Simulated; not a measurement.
## LiNbO3 (space group R3c, No. 161)

Space group R3c, hexagonal axes (No. 161); a = b = 5.1898 Å, c = 14.0156 Å, α = β = 90.00°, γ = 120.00°

```json
[
 {"atom": "Li", "site": "6a", "symmetry": "3.", "x": "0.0000", "y": "0.0000", "z": "0.2974"},
 {"atom": "Nb", "site": "6a", "symmetry": "3.", "x": "0.0000", "y": "0.0000", "z": "0.0161"},
 {"atom": "O", "site": "18b", "symmetry": "1", "x": "0.0473", "y": "0.3421", "z": "0.0789"}
]
```
(The calculation used a cell of 10 atoms; values per cell refer to that cell.)

Level of theory: PBE, no spin-orbit coupling. Γ-centred 8×8×8 mesh, Fermi–Dirac width 0.05 eV.

| Quantity | Value |
|---|---|
| Volume per atom | 10.90 Å³ |
| Density | 4.51 g/cm³ |
| Band gap | 3.54 eV, indirect, k = (0.125, 0.125, 0.125) → (0, 0.375, -0.375), near S₀, in the run's primitive reciprocal basis (band edges on the 8×8×8 mesh) |
| Total energy | -1292.948 eV/atom (σ→0; compares only within this code and set-up) |

No phonon test of stability was made.
